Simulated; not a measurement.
Consider Fe3B (space group Pnma, No. 62; a = 5.247 Å, b = 6.523 Å, c = 4.321 Å; ferromagnetic; a cell from a computed database, its experimental status unchecked). Axes: x, y, z lie along a, b, c of the conventional cell.

The values are results of PBEsol, PAW, 420 eV (spin-orbit coupling left out), not measurements.

Base values:

```
Property                               Value
-----------------------------  -------------
Magnetic state                 ferromagnetic
Shortest interatomic distance        2.031 Å
Largest site moment                  2.00 μB
```

One thing is altered: uniaxial strain ε_xx = −5.15 %, all other strain components held at zero; the atoms relax in the strained cell.

How does this affect the magnetic state, largest internal atomic displacement, energy relative to the base, shortest interatomic distance and largest site moment?

The magnetic state is still ferromagnetic; the largest internal atomic displacement is 0.022 Å; the energy rises by 29 meV/atom; the shortest interatomic distance decreases by 0.043 Å, from 2.031 Å to 1.988 Å; the largest site moment decreases by 0.17 μB (2.00 μB → 1.83 μB).

The magnetic state is the one reached from the starting moments; the real material's order can differ, and small cells can't hold many antiferromagnetic ones. No phonon test of stability was made.
